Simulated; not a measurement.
Surface energy of the (110) surface of zinc-blende BN in its 1x1 cell (cut with top plane B + N, bottom plane B + N), outermost plane spacing 1.28 Å in the ideal cut, worked from total energies, which count from the potentials' own zero.

All values below come from PBE (plane waves to 420 eV, PAW).

Model: 20-atom slab, B10N10, 11.5 Å thick at the start, 10x7x1 mesh, Fermi-Dirac 0.025 eV, dipole correction, all atoms relaxed; start symmetry kept, larger cells not searched; no spin, no spin-orbit, no U.

| quantity | value |
|---|---|
| slab, B10N10 | -5419.5493 eV |
| bulk cell, BN, on the slab's in-plane mesh | -542.2759 eV |
| area of one face | 9.291 Å² |

Problem. What surface energy follows, as the mean over the slab's two faces?

Solution. the slab holds N = 10 bulk cells, so E(slab) − N·E(bulk) = 3.210 eV. Divided by 2A = 18.58 Å² this is 172.7 meV/Å², and with 1 eV/Å² = 16.02 J/m², γ = 2.77 J/m².
